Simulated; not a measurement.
Starting structure for a constructed model of the (100) surface of fcc Pd, a pseudomorphic layer of Mo in the host's stacking (bottom of the slab: a bare face, its two planes held).

```
CELL_PARAMETERS angstrom
      2.78861     0.00000     0.00000
      0.00000     2.78861     0.00000
      0.00000     0.00000    28.50000
ATOMIC_POSITIONS crystal
  Pd 0.50000 0.50000 0.28621
  Pd 0.00000 0.00000 0.35540
  Pd 0.50000 0.50000 0.42458
  Pd 0.00000 0.00000 0.49377
  Pd 0.50000 0.50000 0.56296
  Pd 0.00000 0.00000 0.63215
  Mo 0.50000 0.50000 0.71379
```

Method: PBE (plane waves to 420 eV, PAW).

Slab: 7 atoms, 12.2 Å thick at the start; k 13x13x1, smearing 0.1 eV, dipole-corrected; 2 atoms held, the rest relaxed; symmetry of the start imposed; no spin, no spin-orbit, no U. Held atoms (counted from 1): 1, 2.

Problem. Which atoms move most when this structure relaxes, how far, and what energy is gained?

Solution. the energy falls by 0.47 eV. It is one candidate, not shown to be the stable structure of the face. Moves over a fifth of the largest (Å, atoms counted from 1):

```
atom    Δx    Δy     Δz
----  ----  ----  -----
Mo7   0.00  0.00  -0.37
Pd6   0.00  0.00   0.08
```

Path of the relaxation:

```json
[
 {"step": "1", "E − E_final (eV)": "0.467", "largest force component (eV/Å)": "1.671"},
 {"step": "2", "E − E_final (eV)": "0.040", "largest force component (eV/Å)": "0.633"},
 {"step": "3", "E − E_final (eV)": "0.010", "largest force component (eV/Å)": "0.329"},
 {"step": "4", "E − E_final (eV)": "0.000", "largest force component (eV/Å)": "0.012"},
 {"step": "5", "E − E_final (eV)": "0.000", "largest force component (eV/Å)": "0.012"}
]
```
